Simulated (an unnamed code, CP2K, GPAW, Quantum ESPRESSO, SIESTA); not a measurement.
## a (100) slab of Au (cut from a parent of space group no. 225; 4 atoms in the cell) computed with different codes at matched settings

Self-consistent single point, at a second geometry (lattice scaled in the plane by 0.98). First geometry:

```
CELL_PARAMETERS angstrom
      2.96901     0.00000     0.00000
     -2.96901     2.96901     0.00000
      0.00000     0.00000    22.25690
ATOMIC_POSITIONS crystal
  Au 0.00000 0.00000 0.45315
  Au 0.00000 0.50000 0.35944
  Au 0.00000 0.00000 0.64056
  Au 0.00000 0.50000 0.54685
```

Shared settings, as the unnamed code writes them: kpoints.mp_grid.grid = 10 10 1; scf.occupations.method = gaussian; scf.occupations.width = 0.136 eV. Potentials and cutoffs stand in the table.

| code | model | ΔF from the first geometry (meV/atom) | largest force (eV/Å) | cutoff |
|---|---|---|---|---|
| SIESTA | GGA PBE, numerical atomic orbitals TZP, PseudoDojo PBE standard norm-conserving potentials (rewritten from UPF to PSML) | -46.3 | 0.224 | grid 300 Ry |
| GPAW | PBE, GPAW PAW datasets PBE (gpaw-data 1.0.1) | -18.9 | 0.120 | 550 eV |
| CP2K | PBE, GPW, DZVP-MOLOPT-SR-GTH basis, GTH-PBE potentials (GTH_POTENTIALS) | -3.8 | 0.328 | grid 500 Ry |
| unnamed code | PBE, default PAW files | -26.7 | 0.094 | 420 eV |
| Quantum ESPRESSO | PBE, SSSP 1.1.2 efficiency (PBE) pseudopotentials | -29.5 | 0.088 | 60 Ry |

Size of the force on each atom (eV/Å): Sizes of forces hide their directions.

```csv
code,Au1,Au2,Au3,Au4
SIESTA,0.144,0.224,0.224,0.144
GPAW,0.100,0.120,0.120,0.100
CP2K,0.069,0.328,0.328,0.069
unnamed code,0.094,0.009,0.009,0.094
Quantum ESPRESSO,0.088,0.026,0.026,0.088
```

On the unnamed code's run: spin-orbit coupling is off.

The spread over the programs that give each value: ΔF from the first geometry within 42.5 meV/atom; largest force within 0.240 eV/Å.

SIESTA and CP2K use small atom-centred bases, whose incompleteness enters pressures, forces and empty levels differently from a plane-wave cutoff. In the force vectors, SIESTA (by 0.233), GPAW (by 0.111) and CP2K (by 0.320) lie more than 0.08 eV/Å from the median of the plane-wave programs.

The starting cell comes from a database of computed structures (which also holds hypothetical and non-ambient phases and stackings), without a prior relaxation at this level. The slab is cut from that crystal, and its faces are unrelaxed. Its lattice was rescaled in the plane by a random factor within 2.5 % of one. For this run, on top of that: lattice scaled in the plane by 0.98.

Left out of this page: Elk (not drawn, or without a comparable value).

Keys are those of the unnamed code.
